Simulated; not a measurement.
Several settings converged on a (001) slab of PbTe (cut from a parent of space group no. 225; 8 atoms in the cell)

```xyz
8
Lattice="4.5542 0.0000 0.0000 -4.5542 4.5542 0.0000 0.0000 0.0000 23.6609" Properties=species:S:1:pos:R:3 pbc="T T T"
Pb     0.0000     0.0000    10.2203
Pb    -2.2771     2.2771     7.0000
Pb     0.0000     0.0000    16.6609
Pb    -2.2771     2.2771    13.4406
Te    -2.2771     2.2771    10.2203
Te     0.0000     0.0000     7.0000
Te    -2.2771     2.2771    16.6609
Te     0.0000     0.0000    13.4406
```

Base method: PBE (plane waves, PAW).

Base settings: basis.ecutwfc = 30.9 Ry; kpoints.mp_grid.grid = 4 4 1; hamiltonian.xc = pbe; hamiltonian.pseudopotentials = {kind: paw} (the program's default PAW files); scf.occupations.method = fermi_dirac; scf.occupations.width = 0.0037 Ry.

The count of work is k-points × plane waves × bands × iterations; it is no time. 

**The vacuum**

The mesh stays at the base's, so the ladder's end is converged at best in this setting alone.

Only quantities that move along the ladder and can be compared are tabulated.

| vacuum between outermost atoms (Å) | free energy less the last step's (meV/atom) | largest difference of a force vector from the last step's (eV/Å) | gap on the mesh (eV) | count of work / last |
|---|---|---|---|---|
| 3.0 | 79.74 | 0.558 | 0.664 | 0.32 |
| 4.0 | 14.09 | 0.200 | 0.855 | 0.34 |
| 5.0 | 6.12 | 0.048 | 1.045 | 0.37 |
| 6.0 | 1.41 | 0.020 | 1.126 | 0.40 |
| 7.0 | 0.08 | 0.008 | 1.153 | 0.42 |
| 8.0 | -0.11 | 0.003 | 1.161 | 0.44 |
| 10.0 | -0.04 | 0.000 | 1.165 | 0.50 |
| 12.0 | -0.01 | 0.000 | 1.166 | 0.55 |
| 14.0 | -0.01 | 0.000 | 1.166 | 0.60 |
| 17.0 | 0.00 | 0.000 | 1.166 | 0.67 |
| 20.0 | 0.00 | 0.000 | 1.166 | 0.75 |
| 25.0 | 0.00 | 0.000 | 1.166 | 0.87 |
| 30.0 | 0.00 | 0.000 | 1.166 | 1.0 |

Smallest vacuum between outermost atoms (Å) that holds the gap on the mesh within 0.01 eV of the last step, with all finer ones: 8.0, at 0.44 of the last step's count of work; the step before is off by 0.013 eV.

Smallest vacuum between outermost atoms (Å) that holds the forces within 0.005 eV/Å of the last step, with all finer ones: 8.0, at 0.44 of the last step's count of work; the step before is off by 0.008 eV/Å.

Smallest vacuum between outermost atoms (Å) that holds the free energy within 2 meV/atom of the last step, with all finer ones: 6.0, at 0.40 of the last step's count of work; the step before is off by 6.1 meV/atom.

**The plane-wave cutoff**

The mesh stays at the base's, so the ladder's end is converged at best in this setting alone.

Only quantities that move along the ladder and can be compared are tabulated.

```csv
basis.ecutwfc,free energy less the last step's (meV/atom),largest difference of a force vector from the last step's (eV/Å),gap on the mesh (eV),count of work / last
15.4 Ry,4322.94,0.068,1.253,0.14
18.4 Ry,698.91,0.013,1.184,0.16
21.7 Ry,69.73,0.006,1.168,0.21
26.1 Ry,2.31,0.000,1.165,0.27
30.9 Ry,0.87,0.000,1.166,0.35
37.1 Ry,0.15,0.000,1.166,0.47
46.3 Ry,0.04,0.000,1.166,0.65
61.7 Ry,0.00,0.000,1.166,1.0
```

Coarsest basis.ecutwfc that holds the gap on the mesh within 0.05 eV of the last step, with all finer ones: 18.4 Ry, at 0.16 of the last step's count of work; the step before is off by 0.087 eV.

Coarsest basis.ecutwfc that holds the free energy within 0.5 meV/atom of the last step, with all finer ones: 37.1 Ry; the step before is off by 0.87 meV/atom.

Coarsest basis.ecutwfc that holds the forces within 0.005 eV/Å of the last step, with all finer ones: 26.1 Ry, at 0.27 of the last step's count of work; the step before is off by 0.006 eV/Å.

**The depth of the relaxed slab**

On the (001) slab of PbTe (cut from a parent of space group no. 225; 4 atoms in the cell), and deeper slabs.

In this ladder: relax = atoms; relax.f_tol = 0.02 eV/Å.

Surface energy = (E_slab − N e_bulk)/2A, with e_bulk from the bulk crystal on its finest mesh (165 k-points); errors per atom of slab and bulk, whose meshes differ, grow with N.

The mesh stays at the base's, so the ladder's end is converged at best in this setting alone.

Only quantities that move along the ladder and can be compared are tabulated.

| atoms | surface energy (J/m²) | gap on the mesh (eV) | relaxation steps |
|---|---|---|---|
| 4 | 0.102 | 1.612 | 4 |
| 12 | 0.127 | 1.086 | 6 |
| 16 | 0.127 | 0.976 | 6 |
| 20 | 0.125 | 0.902 | 5 |

Smallest size that holds the gap on the mesh within 0.1 eV: not settled: the last two steps still differ by 0.074 eV, over half the tolerance, so the ladder does not show it.

Smallest size that holds the surface energy within 0.02 J/m² of the last step, with all finer ones: 12; the step before is off by 0.022 J/m².

On the base run: the starting cell has typed, rounded lattice constants, without a prior relaxation at this level. The slab is cut from that crystal, and its faces are unrelaxed. Its lattice was rescaled by up to half a per cent. Spin-orbit coupling is off. Spin polarisation is off, though cut faces can carry moments; a gap of a slab can lie between surface states. Another mesh or the band path of this cell gives a smaller gap, so this value is not converged in the mesh.

Left out of this page: 1 run of the series outside the window shown, repeating another row's setting, or not comparable.

Keys are those of the program.
